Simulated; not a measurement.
Start from SnTe in the rock salt structure (space group Fm-3m, No. 225; a = 6.289 Å). Axes: x, y, z lie along the cube axes.

Computed with plane-wave PAW DFT at the PBEsol level (unnamed code 420 eV), no spin-orbit coupling.

Strains are applied to the cell and any free atomic positions relax; under biaxial strain the out-of-plane vector relaxes too.

One change was made to it. Results:

```tsv
quantity	base	after
energy relative to the base (free energy F)	0 meV/atom	+6.4 meV/atom
pressure (mean of the normal stresses, compression positive)	-0.1 kbar	15.3 kbar
```

Task: Which change produced these results?
A) biaxial strain −1.50 %, plane normal [001], relaxed out of plane
B) biaxial strain −3.00 %, plane normal [001], relaxed out of plane
C) biaxial strain +3.00 %, plane normal [001], relaxed out of plane
D) biaxial strain −2.50 %, plane normal [001], relaxed out of plane

Result: A, biaxial strain −1.50 %, plane normal [001], relaxed out of plane. For comparison, the energy relative to the base in the other runs: biaxial strain −3.00 %, plane normal [001], relaxed out of plane gives +27 meV/atom; biaxial strain −2.50 %, plane normal [001], relaxed out of plane gives +18 meV/atom; biaxial strain +3.00 %, plane normal [001], relaxed out of plane gives +22 meV/atom.

No phonon test of stability was made. All final runs are without spin polarisation.
